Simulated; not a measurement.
Start of a relaxation of diamond-type Sn, (110) cell, strained to Sn +3.0% (held in plane at the lattice of Sn strained by +3 %) (the substrate's cell is 0.1 % off cubic on its mesh, so the two in-plane strains differ):

```
CELL_PARAMETERS angstrom
      4.85170     0.00000     0.00000
      0.00000     6.85157     0.00000
      0.00000     0.00000     4.61147
ATOMIC_POSITIONS crystal
  Sn 0.00000 0.00000 0.00000
  Sn 0.50000 0.25000 0.00000
  Sn 0.50000 0.50000 0.50000
  Sn 0.00000 0.75000 0.50000
```

Computed with PBE (plane waves to 420 eV, PAW). Scalar-relativistic, without spin–orbit coupling. Its k-point mesh 7×5×7, Fermi–Dirac width 0.01 eV.

Held fixed: cell quantities a, b, angles; free forces relaxed under 0.01 eV/Å.

**Question.** What does it relax into, and how much energy is released?

**Answer.** The energy falls by 0.017 eV, and the end has space group Imma, which the start had and the run cannot lower.

```
CELL_PARAMETERS angstrom
      4.85170     0.00000     0.00000
      0.00000     6.85157     0.00000
      0.00000     0.00000     4.62881
ATOMIC_POSITIONS crystal
  Sn 0.00000 0.00355 0.00000
  Sn 0.50000 0.24645 0.00000
  Sn 0.50000 0.50355 0.50000
  Sn 0.00000 0.74645 0.50000
```
